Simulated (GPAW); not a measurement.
How far to go with the plane-wave cutoff: Lu (P-3m1, 2 atoms in the cell)

```xyz
2
Lattice="1.7412 -3.0159 0.0000 1.7412 3.0159 0.0000 0.0000 0.0000 5.5222" Properties=species:S:1:pos:R:3 pbc="T T T"
Lu     1.7412     1.0053     1.4306
Lu     1.7412    -1.0053     4.1417
```

Level of theory: PBE, GPAW PAW datasets PBE (gpaw-data 1.0.1) (plane waves; GPAW).

Base settings: mode = pw; ecut = 800 eV; xc = PBE; kpts = 4 4 2; mesh shift (steps) = 0 0 0; occupations.name = methfessel-paxton; occupations.width = 0.1 eV; occupations.order = 0; nbands = -8; convergence.density = 1e-05 e/electron.

The second cell is the first with its lattice scaled by 0.98.

The mesh stays at the base's, so the ladder's end is converged at best in this setting alone.

Only quantities that move along the ladder and can be compared are tabulated.

The count of work is k-points × plane waves × bands × iterations; it is no time. Core times come from one kind of shared machine, to one figure; runs under 30 s give none.

The starting cell has typed, rounded lattice constants, without a prior relaxation at this level. Its lattice was rescaled by up to half a per cent. One atom was moved a little off its site on purpose. Without a gap this mesh is coarse (it stands for a supercell whose shortest vector is 11 Å).

```tsv
ecut	free energy less the last step's (meV/atom)	energy of the compressed cell less the first (meV/atom)	pressure (GPa)	count of work / last	core time / last (rough)
280 eV	442.15	27.08	-1.86	0.060	–
320 eV	370.41	27.45	-0.98	0.062	–
360 eV	284.64	32.36	-2.11	0.071	–
400 eV	189.32	28.75	-2.31	0.098	–
440 eV	108.23	29.67	-1.39	0.11	–
480 eV	61.79	31.01	-0.07	0.12	–
560 eV	41.40	30.64	1.09	0.18	–
640 eV	32.69	30.74	0.75	0.16	–
720 eV	17.05	30.87	0.76	0.26	0.4
800 eV	9.42	30.70	1.08	0.24	0.4
880 eV	8.37	30.72	1.17	0.27	–
960 eV	6.97	30.69	1.08	0.32	0.4
1080 eV	3.24	30.70	1.10	0.42	0.6
1200 eV	2.16	30.71	1.19	0.49	0.5
1400 eV	1.25	30.69	1.15	0.62	0.7
1600 eV	0.48	30.68	1.19	0.76	0.9
1920 eV	0.00	30.69	1.18	1.0	1
```

Coarsest ecut that holds the pressure within 0.5 GPa of the last step, with all finer ones: 560 eV, at 0.18 of the last step's count of work; the step before is off by 1.2 GPa.

Coarsest ecut that holds the energy of the compressed cell less the first within 0.5 meV/atom of the last step, with all finer ones: 480 eV, at 0.12 of the last step's count of work; the step before is off by 1.0 meV/atom.

Coarsest ecut that holds the free energy within 5 meV/atom of the last step, with all finer ones: 1080 eV, at 0.42 of the last step's count of work; the step before is off by 7.0 meV/atom.

The energy difference between the two cells stays within 1 meV/atom of the last step's from 480 eV on, the total only from 1600 eV on: much of the error is common to both cells and cancels.

Two neighbours can agree and both be off: 280 eV and 320 eV differ by 0.37 meV/atom in the energy of the compressed cell less the first, yet lie about 3.2 meV/atom from the last step.

At the lowest cutoff the pressure lies 3.0 GPa under the last step's, the usual sign of Pulay stress in an incomplete plane-wave basis.
